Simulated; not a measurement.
We consider BeCo (model structure, started from the CuAu type, P4/mmm, No. 123, 2 atoms in the cell), described by r²SCAN (plane waves, PAW).

Run with plane-wave cutoff 560 eV, 24×24×18 k mesh (along the axes of the cell as run), Fermi–Dirac smearing 0.05 eV, spin-polarised with parallel moments, scalar-relativistic PAW data made under PBE.

Cell (relaxed at this level):

```xyz
2
Lattice="2.4807 0.0000 0.0000 0.0000 2.4807 0.0000 0.0000 0.0000 2.9453" Properties=species:S:1:pos:R:3 pbc="T T T"
Be     1.2403     1.2403     1.4727
Co     0.0000     0.0000     0.0000
```
Starting moments (μB, in the order of the record's atoms Be Co): 0.0 3.0.

What does this level give for the bulk modulus?


bulk modulus: 138 GPa

The run finds no gap.

Note: the magnetic order was assumed, not searched for or taken from measurement; the bulk modulus is −V dP/dV from two relaxed cells at ±2 % in volume; the relaxation could raise the start's symmetry but not lower it, so the cell can be a saddle point.

A model structure was made by putting elements into a prototype or built by hand; it is no filed structure, need not be a known phase, and can be a saddle point held by its symmetry.

The program is an electronic-structure code.
